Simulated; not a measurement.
Take VBiO4 (space group I4_1/a, No. 88; a = 5.121 Å, c = 11.623 Å) as the base. Axes: x, y, z lie along a, b, c of the conventional cell.

The values are results of r2SCAN (PAW, without spin-orbit coupling), earlier PAW set, not measurements.

It is then changed as follows: the cell is compressed by 4.31 % along z with no lateral relaxation; the atoms relax in the strained cell.

Predict the stress tensor and what it implies for the stiffness.

Stress of the strained cell less that of the base (GPa, compression positive):
```
   5.00    0.00    0.00
   0.00    5.00    0.00
   0.00    0.00    9.27
```

Then −Δσ_ii/ε with ε = -0.0431 gives secant stiffness values (nonlinear terms included at this strain): C33 ≈ 215 GPa, C13 ≈ 116 GPa and C23 ≈ 116 GPa.

As a check, the harmonic strain energy −½ V₀ Δσ:ε is 16 meV/atom; the computed energy rise is 15 meV/atom.

Stability against distortions was not tested. Starting moments died away, wholly or in part, for the base; another magnetic solution may exist. The final runs are not spin-polarised.
